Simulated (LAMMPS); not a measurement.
Chemical order in Cu (fcc) with 75 % of Cu sites Ta, bulk, by atom swaps with MD. This fcc solid solution is hypothetical: Ta is bcc, and real Cu and Ta hardly mix and form no stable compounds.

Model: classical MD, pair style eam/alloy, file CuTa.eam.alloy (LAMMPS).

```
T (K)  Warren-Cowley parameter Cu-Ta, first shell (negative: neighbours more often than at random; error set to 0.002 at least)  energy change
-----  ------------------------------------------------------------------------------------------------------------------------  -------------
560                                                                                                              -0.106 ± 0.002   -24 meV/atom
840                                                                                                              -0.079 ± 0.002   -15 meV/atom
1400                                                                                                             -0.061 ± 0.002   -10 meV/atom
```

Uncertainties are statistical and leave out the potential's own error. The preference for unlike neighbours is this potential's result on an fcc lattice, not evidence that real Cu and Ta form ordered alloys.
